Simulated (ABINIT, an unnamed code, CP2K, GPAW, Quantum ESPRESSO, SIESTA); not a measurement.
Code comparison for Mg5Sn (Cm, 6 atoms in the cell)

Self-consistent single point.

```yaml
crystal:
  lattice:
    - [5.94740, -1.69042, 0.00000]
    - [5.94740, 1.69042, 0.00000]
    - [-1.70357, 0.00000, 6.95100]
  atoms:
    - { symbol: Mg, position: [0.00290, 0.00290, 0.00474] }
    - { symbol: Mg, position: [0.66868, 0.66868, 0.33461] }
    - { symbol: Mg, position: [0.05434, 0.05434, 0.60474] }
    - { symbol: Mg, position: [0.33110, 0.33110, 0.66912] }
    - { symbol: Mg, position: [0.72027, 0.72027, 0.94279] }
    - { symbol: Sn, position: [0.38938, 0.38938, 0.27734] }
```

Shared settings, as the unnamed code writes them: kpoints.mp_grid.grid = 5 5 3; scf.occupations.method = fermi_dirac; scf.occupations.width = 0.0073 Ry. Potentials and cutoffs stand in the table.

```
code                                                                                                                                      model  pressure (GPa)  largest force (eV/Å)       cutoff
----------------  -----------------------------------------------------------------------------------------------------------------------------  --------------  --------------------  -----------
CP2K                                                                 PBEsol, GPW, TZVP-MOLOPT-SR-GTH basis, GTH-PBE potentials (GTH_POTENTIALS)            1.96                 0.363  grid 400 Ry
Quantum ESPRESSO                                                                            PBEsol, SSSP 1.1.2 precision (PBE) pseudopotentials           -0.61                 0.243        50 Ry
unnamed                                                                                                         PBEsol, PAW files made with PBE           -0.51                 0.242      default
SIESTA            GGA PBEsol, numerical atomic orbitals DZP, PseudoDojo PBEsol standard norm-conserving potentials (rewritten from UPF to PSML)            2.40                 0.310  grid 400 Ry
ABINIT                                                                                       PBEsol, PAW (JTH v2.0 PBE PAW, files made for PBE)           -0.66                 0.240        20 Ha
GPAW                                                                                      PBEsol, GPAW PAW datasets PBEsol (made by gpaw-setup)           -0.56                 0.238       800 eV
```

Size of the force on each atom (eV/Å): Sizes of forces hide their directions.

```
code                Mg1    Mg2    Mg3    Mg4    Mg5    Sn6
----------------  -----  -----  -----  -----  -----  -----
CP2K              0.224  0.133  0.250  0.123  0.363  0.023
Quantum ESPRESSO  0.118  0.097  0.150  0.058  0.243  0.015
unnamed           0.117  0.096  0.148  0.057  0.242  0.015
SIESTA            0.133  0.162  0.170  0.142  0.310  0.078
ABINIT            0.116  0.092  0.150  0.055  0.240  0.021
GPAW              0.111  0.095  0.144  0.053  0.238  0.014
```

The spread over the programs that give each value: pressure within 3.06 GPa; largest force within 0.125 eV/Å.

CP2K and SIESTA use small atom-centred bases, whose incompleteness enters pressures, forces and empty levels differently from a plane-wave cutoff. CP2K's potentials also leave only 2 electrons on Mg and 4 on Sn outside the core (14 in the cell, against 64 in SIESTA, Quantum ESPRESSO and GPAW), so its differences mix basis and potential. The unnamed code's pressure is given at a fixed set of plane waves, as the other plane-wave codes print theirs. In the pressure, CP2K (by 2.54) and SIESTA (by 2.98) lie more than 1 GPa from the median of the plane-wave programs. In the force vectors, CP2K (by 0.123) and SIESTA (by 0.096) lie more than 0.08 eV/Å from the median of the plane-wave programs.

The shared mesh is coarse (it stands for a supercell whose shortest vector is 17 Å), so the values are not converged in it.

The starting cell comes from a database of computed structures (which also holds hypothetical and non-ambient phases and stackings), without a prior relaxation at this level.

Keys are those of the unnamed code.
